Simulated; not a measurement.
## MoSe2 (P-6m2, No. 187, 3 atoms in the cell; start mp-1023934; a measured phase of this formula has another space group)

The numbers are results of HSE06 (PAW), not measurements.

Settings: plane-wave cutoff 460 eV, 9×9×2 k mesh (along the axes of the cell as run), Fermi–Dirac smearing 0.01 eV, no spin polarisation, scalar-relativistic PAW data made under PBE.

Cell (relaxed with PBEsol):

```cif
data_MoSe2
_chemical_formula_sum 'Mo1 Se2'
_space_group_name_H-M_alt 'P 1'
_space_group_IT_number 1
_cell_length_a 3.26739
_cell_length_b 3.26739
_cell_length_c 17.59449
_cell_angle_alpha 90.000
_cell_angle_beta 90.000
_cell_angle_gamma 120.000
loop_
_space_group_symop_operation_xyz
  'x, y, z'
loop_
_atom_site_label
_atom_site_type_symbol
_atom_site_fract_x
_atom_site_fract_y
_atom_site_fract_z
_atom_site_occupancy
Mo1 Mo 0.00000 0.00000 0.00000 1
Se1 Se 0.33333 0.66667 0.09452 1
Se2 Se 0.33333 0.66667 0.90548 1
```

For MoSe2 (P-6m2, No. 187, 3 atoms in the cell; start mp-1023934; a measured phase of this formula has another space group), the band gap is 2.05 eV (on the SCF k mesh) and the Γ–Γ gap comes out as 4.09 eV.

Note: cell and atoms aren't relaxed at this level (largest force component 0.16 eV/Å); the cell has widely spaced layers and the level no dispersion term, so their spacing and the moduli can rest on weak binding.

Spin–orbit coupling is not included.

Static lattice: no zero-point or thermal effects.

The result took about 4 core-minutes (a rough figure).

A start named mp-… is a Materials Project structure, which need not be a measured phase.
